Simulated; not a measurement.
## Response to strain in BeS

Consider BeS in the zinc blende structure (space group F-43m, No. 216).

```
BeS
1.0
    0.00000     2.43799     2.43799
    2.43799     0.00000     2.43799
    2.43799     2.43799     0.00000
S Be
1 1
Direct
  0.75000   0.75000   0.75000
  0.00000   0.00000   0.00000
```

Cartesian axes are those of the cell as printed.

Strains are applied to the cell and any free atomic positions relax; under stress the whole cell relaxes.

Levels (PAW): PBE (420 eV, without spin-orbit coupling); r2SCAN (500 eV, without spin-orbit coupling); HSE06 (420 eV, no spin-orbit coupling); PBE+SOC (420 eV, noncollinear with spin-orbit coupling).

Band gaps by level, all at the geometries relaxed with PBE:

| case | PBE | r2SCAN | HSE06 | PBE+SOC |
|---|---|---|---|---|
| base | 3.15 eV | 3.60 eV | 4.09 eV | 3.11 eV |
| isotropic strain −0.66 % | 3.10 eV | 3.56 eV | 4.05 eV | 3.07 eV |
| uniaxial strain ε_yy = +3.66 % | 3.07 eV | 3.52 eV | 4.02 eV | 3.04 eV |
| uniaxial stress, 8 GPa tension along x | 2.89 eV | 3.33 eV | … | 2.86 eV |
| tensor shear ε_yz = +2.17 % | 2.92 eV | … | … | 2.91 eV |
| tensor shear ε_xy = −0.57 % | 3.10 eV | 3.55 eV | 4.05 eV | 3.08 eV |

### Question
What belongs in the blanks?

### Answer

- uniaxial stress, 8 GPa tension along x, HSE06: 3.83 eV
- tensor shear ε_yz = +2.17 %, r2SCAN: 3.36 eV
- tensor shear ε_yz = +2.17 %, HSE06: 3.86 eV

Single points use the geometry relaxed with PBE. HSE06 gaps are upper bounds (no full band path). Differences between runs with and without spin-orbit coupling are approximate. Beyond what the load breaks, stability against distortions was not tested.
